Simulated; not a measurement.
## Bi2Se3 with two functionals, Bi → B

The parent structure is Bi₂Se₃ in the Bi2Te3 type structure (space group R-3m, No. 166; a = 4.144 Å, c = 28.448 Å (hexagonal axes)).

(Cell as relaxed with PBE-D3(BJ).)

Levels (PAW): PBE-D3(BJ) (420 eV, no SOC); r2SCAN+rVV10 (500 eV, scalar-relativistic without spin-orbit coupling).

Each level relaxes its own structure.

```json
[
 {"base": "volume per atom", "PBE-D3(BJ)": "28.21 Å³", "r2SCAN+rVV10": "29.02 Å³"},
 {"base": "lattice parameter a", "PBE-D3(BJ)": "4.144 Å", "r2SCAN+rVV10": "4.145 Å"},
 {"base": "band gap", "PBE-D3(BJ)": "0.16 eV", "r2SCAN+rVV10": "0.60 eV"}
]
```

Now apply this change: full substitution Bi → B, then cell and atoms are relaxed.

```tsv
quantity	PBE-D3(BJ)	r2SCAN+rVV10
c/a ratio	8.134	?
shortest interatomic distance	2.126 Å	?
```

Problem. What does r2SCAN+rVV10 give?

Solution. 
- c/a ratio, r2SCAN+rVV10: 8.282
- shortest interatomic distance, r2SCAN+rVV10: 2.125 Å

PBE-D3(BJ)'s c/a ratio lies 0.148 below r2SCAN+rVV10's. Neither level is exact; r2SCAN+rVV10 is the comparison here, not a measurement.

With Bi present, leaving out spin-orbit coupling can change the band edges. No phonon test of stability was made. As relaxed here, B2Se3 is a hypothetical phase, not in the database extracts checked. All final runs are without spin polarisation. A zero or small gap of Bi2Se3 can be the functional's error rather than a property of the material.
